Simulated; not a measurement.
Polymorphs of CdS, PBEsol, rigid bands; geometry: cell and atoms relaxed with PBEsol.
- P6_3mc, primitive cell of 4: a = 4.124 Å, b = 4.124 Å, c = 6.709 Å, α = 90.00°, β = 90.00°, γ = 120.00°
- F-43m, primitive cell of 2: a = b = c = 4.1184 Å, α = β = γ = 60.00°

| Space group | volume per atom (Å³) | band gap | electron conductivity mass | hole conductivity mass | Seebeck coefficient, n-type 1e19 cm⁻³ |
|---|---|---|---|---|---|
| P6_3mc | 24.7 | 1.09 eV | 0.133 mₑ | 1.19 mₑ | -81 μV/K |
| F-43m | 24.7 | ? | 0.127 mₑ | 0.83 mₑ | ? |

Question: What belongs in the gaps?

Answer: 
- F-43m, band gap: 1.01 eV
- F-43m, Seebeck coefficient, n-type 1e19 cm⁻³: -79 μV/K

Masses are for dilute carriers at 300 K, harmonic means over directions unless an axis is named. Seebeck coefficients are for the stated density at 300 K, with one relaxation time for all states and whether or not that doping can be reached. Spin-orbit coupling is left out.

CdS (F-43m) is not the form stable at room temperature and pressure; it is a metastable, high-pressure, high- or low-temperature or hypothetical form.
